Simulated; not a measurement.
PBE-D3(BJ) against r2SCAN+rVV10: PbI2, biaxial strain +1.09 %, plane normal [001], relaxed out of plane

Take PbI2 in the CdI2 type structure (space group P-3m1, No. 164; a = 4.5593 Å, c = 6.9727 Å) as the base. Axes: x lies along a and z along c of the hexagonal cell.

(Cell as relaxed with PBE-D3(BJ).)

Levels (PAW, earlier PAW set): PBE-D3(BJ) (420 eV, no spin-orbit coupling); r2SCAN+rVV10 (500 eV, scalar-relativistic without spin-orbit coupling).

Each level relaxes its own structure.

```
base                 PBE-D3(BJ)  r2SCAN+rVV10
-------------------  ----------  ------------
volume per atom        41.84 Å³      42.36 Å³
lattice parameter a  8.616 bohr    8.618 bohr
band gap                2.19 eV       2.59 eV
```

It is then changed as follows: biaxial strain +1.09 %, plane normal [001], relaxed out of plane (Cartesian); in-plane vectors clamped, the third vector and the atoms free.

```json
[
 {"quantity": "out-of-plane strain", "PBE-D3(BJ)": "-1.11 %", "r2SCAN+rVV10": "-1.10 %"},
 {"quantity": "electron mass", "PBE-D3(BJ)": "1.1 mₑ along k, 0.24 mₑ across (at A)", "r2SCAN+rVV10": "1.4 mₑ along k, 0.25 mₑ across (at A)"},
 {"quantity": "hole mass", "PBE-D3(BJ)": "0.71 mₑ (at A)", "r2SCAN+rVV10": "0.72 mₑ along k, 1.0 mₑ across (at A)"},
 {"quantity": "mean in-plane stress (compression positive)", "PBE-D3(BJ)": "-0.3 GPa", "r2SCAN+rVV10": "-0.3 GPa"}
]
```

The two agree on the in-plane stress. Neither level is exact; r2SCAN+rVV10 is the comparison here, not a measurement.

Spin-orbit coupling, missing from the scalar runs, can matter with I and Pb. Effective masses come from finite differences of ±0.01 Å⁻¹. Along k means along the line from Γ to the band edge. Stability against distortions was not tested.
